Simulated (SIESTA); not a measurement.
A short convergence ladder for Al (Fm-3m, 1 atom in the cell)

```yaml
crystal:
  lattice:
    - [0.00000, 2.03107, 2.03107]
    - [2.03107, 0.00000, 2.03107]
    - [2.03107, 2.03107, 0.00000]
  atoms:
    - { symbol: Al, position: [0.00000, 0.00000, 0.00000] }
```

Base method: GGA PBEsol, numerical atomic orbitals DZP, PseudoDojo PBEsol standard norm-conserving potentials (rewritten from UPF to PSML) (SIESTA).

Base settings: XC.functional = GGA; XC.authors = PBEsol; potentials = PseudoDojo PBEsol standard; PAO.BasisSize = DZP; PAO.EnergyShift = 0.005 Ry; MeshCutoff = 350 Ry; kgrid.MonkhorstPack = 10 10 10; OccupationFunction = MP; OccupationMPOrder = 0; ElectronicTemperature = 0.1 eV.

Core times come from one kind of shared machine, to one figure; runs under 30 s give none.

**The size of a vacancy's supercell**

On Al (Fm-3m, 2 atoms in the cell), and larger cells.

Steps: 2 x 1 x 1 supercell, one Al atom taken out, nothing relaxed; 2 x 2 x 1 supercell, one Al atom taken out, nothing relaxed; and so on, with the k-mesh thinned roughly in proportion (10 divisions along a single axis, 5 along a doubled one, 4 along a tripled one).

Only quantities that move along the ladder and can be compared are tabulated.

| atoms | unrelaxed vacancy energy (eV) | core time / last (rough) |
|---|---|---|
| 2 | 0.834 | 0.1 |
| 4 | 1.026 | 0.2 |
| 8 | 0.739 | 0.4 |
| 12 | 0.767 | 0.3 |
| 18 | 0.965 | 0.6 |
| 27 | 1.125 | 1 |

Smallest size that holds the unrelaxed vacancy energy within 0.05 eV: not settled: the last two steps still differ by 0.16 eV, over half the tolerance, so the ladder does not show it. The cells also differ in shape and k-point density, and the mesh was not converged for each cell, so the scatter can mix k-mesh error with the effect of size.

On the base run: the starting cell has typed, rounded lattice constants, without a prior relaxation at this level. Its lattice was rescaled by up to half a per cent. Values carry the incompleteness of an atom-centred basis.
